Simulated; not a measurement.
## Response to strain in SnO2

Start from SnO2 in the rutile structure (space group P4_2/mnm, No. 136; a = 4.759 Å, c = 3.200 Å). Axes: x, y, z lie along a, b, c of the conventional cell.

Strains are applied to the cell and any free atomic positions relax; under biaxial strain the out-of-plane vector relaxes too; under stress the whole cell relaxes.

Calculations: plane-wave PAW DFT at the r2SCAN level (unnamed code 500 eV), no spin-orbit coupling, earlier PAW set.

Notes on the quantities. electron mass: principal values.

```json
[
 {"change": "base", "volume per atom": "12.08 Å³", "electron mass": "0.20, 0.23, 0.23 mₑ (at Γ)"},
 {"change": "biaxial strain −2.95 %, plane normal [001], relaxed out of plane", "volume per atom": "11.64 Å³", "electron mass": "0.20, 0.23, 0.23 mₑ (at Γ)"},
 {"change": "biaxial strain −2.02 %, plane normal [001], relaxed out of plane", "volume per atom": "?", "electron mass": "0.20, 0.23, 0.23 mₑ (at Γ)"},
 {"change": "biaxial strain +1.36 %, plane normal [001], relaxed out of plane", "volume per atom": "12.30 Å³", "electron mass": "0.19, 0.23, 0.23 mₑ (at Γ)"},
 {"change": "uniaxial strain ε_yy = +3.37 %", "volume per atom": "12.48 Å³", "electron mass": "0.18, 0.22, 0.22 mₑ (at Γ)"},
 {"change": "uniaxial stress, 0.5 GPa compression along z", "volume per atom": "12.07 Å³", "electron mass": "0.19, 0.23, 0.23 mₑ (at Γ)"}
]
```

### Question
Some entries are withheld; estimate them.

### Answer

- biaxial strain −2.02 %, plane normal [001], relaxed out of plane, volume per atom: 11.77 Å³

The levels and masses belong to the bands next to the band gap. Effective masses come from finite differences of ±0.01 Å⁻¹. Stability under load was not tested beyond the relaxation.
